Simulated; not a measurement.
## Effect of biaxial strain +3.00 %, plane normal [001], relaxed out of plane on CaS

Base system: CaS in the rock salt structure (space group Fm-3m, No. 225; a = 5.633 Å). Axes: x, y, z lie along the cube axes.

Modification: tensile biaxial strain of 3.00 % in the plane normal to [001], as in epitaxy on a mismatched substrate; the out-of-plane cell vector and the atoms relax.

All numbers come from PBEsol (PAW, no spin-orbit coupling). Settings: 10×10×10 k-points, 0.05 eV Fermi–Dirac smearing.

- Space group = I4/mmm (No. 139) (base Fm-3m (No. 225))
- Shortest interatomic distance = 2.789 Å (base 2.817 Å)
- Energy relative to the base (free energy F) = +17 meV/atom
- Pressure (mean of the normal stresses, compression positive) = -2.54 GPa (base 0.00 GPa)
- Band gap = 2.24 eV (base 2.16 eV)
- Gap character = indirect, Γ → M
- Smallest direct gap = 3.02 eV (base 3.00 eV)
- Electron mass = 1.4 mₑ along k, 0.32 mₑ across (at M) (base 1.4 mₑ along k, 0.29 mₑ across (at X))
- Valence-band top at Γ (three highest levels, from the VBM) = 0.00, -0.02, -0.02 eV (base 0.00, 0.00, 0.00 eV)
- Out-of-plane strain = -0.97 %
- Ratio −ε⊥/ε∥ = 0.32
- Mean in-plane stress (compression positive) = -3.8 GPa

Final structure (turned so that z lies along the plane normal):

```yaml
crystal:
  lattice:
    - [4.10277, 0.00000, 0.00000]
    - [0.00000, 4.10277, 0.00000]
    - [2.05139, -2.05139, 2.78937]
  atoms:
    - { symbol: Ca, position: [0.00000, 0.00000, 0.00000] }
    - { symbol: S, position: [0.50000, 0.50000, 0.00000] }
```

Cost of the whole job for the changed cell (relaxation, final SCF and bands): about 22 core-seconds (a rough figure).

Masses are band curvatures over ±0.01 Å⁻¹ around the edge. Along k means along the line from Γ to the band edge. Whether these cells are dynamically stable was not tested. k-point labels follow each cell's own Brillouin zone.
